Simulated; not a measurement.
# Carrier properties of ZnS (P6_3mc)

Here is the system:

```
CELL_PARAMETERS angstrom
      3.78228     0.00000     0.00000
     -1.89114     3.27555     0.00000
      0.00000     0.00000     6.20802
ATOMIC_POSITIONS crystal
  Zn 0.33333 0.66667 0.00041
  Zn 0.66667 0.33333 0.50041
  S  0.33333 0.66667 0.37459
  S  0.66667 0.33333 0.87459
```

The numbers are results of HSE06, rigid bands (plane waves, PAW, scalar-relativistic), not measurements. Cell: cell and atoms relaxed with PBEsol.

The band gap is 3.53 eV, the electron conductivity mass (300 K, dilute) is 0.22 (x), 0.22 (y), 0.192 (z) mₑ and the hole conductivity mass (300 K, dilute) is 0.90 (x), 0.90 (y), 1.42 (z) mₑ. The effective density of states N_c (300 K) is 2.4e18 cm⁻³. The effective density of states N_v (300 K) is 5.3e19 cm⁻³, the density-of-states mass, electrons is 0.21 mₑ and the density-of-states mass, holes comes out as 1.64 mₑ. The Seebeck coefficient, n-type 1e19 cm⁻³, 300 K is -120 μV/K. The Seebeck coefficient, p-type 1e19 cm⁻³, 300 K comes out as 362 μV/K.

Rigid bands; masses and Seebeck coefficients take one relaxation time τ for all states and one kind of carrier; polarons and phonon drag are left out. Spin-orbit coupling is left out; where it splits the top of the valence band, N_v and the p-type Seebeck coefficient come out somewhat high without it. Geometry: cell and atoms relaxed with PBEsol.

ZnS (P6_3mc) is not the form stable at room temperature and pressure; it is a metastable, high-pressure, high- or low-temperature or hypothetical form.
